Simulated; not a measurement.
Start from TaN in the rock salt structure (space group Fm-3m, No. 225; a = 4.4165 Å; relaxed with 0.1 eV smearing). Axes: x, y, z lie along the cube axes.

All numbers come from PBE (PAW; 420 eV plane waves; spin-orbit coupling left out), earlier PAW set.

It is then changed as follows: the cell is stretched by 2.20 % along x with no lateral relaxation, atoms relaxed at fixed cell.

Question: What does the calculation give for the energy relative to the base and stress after the change?

Answer: The energy goes up by 11 meV/atom; the stress (xx, yy, zz, yz, xz, xy; compression positive) is (-13.4, -3.0, -3.0, 0.0, 0.0, 0.0) GPa.

The cells carry an imposed strain or load. Stability against distortions was not tested. All final runs are without spin polarisation. This is not the structure that TaN has at room temperature and ambient pressure.
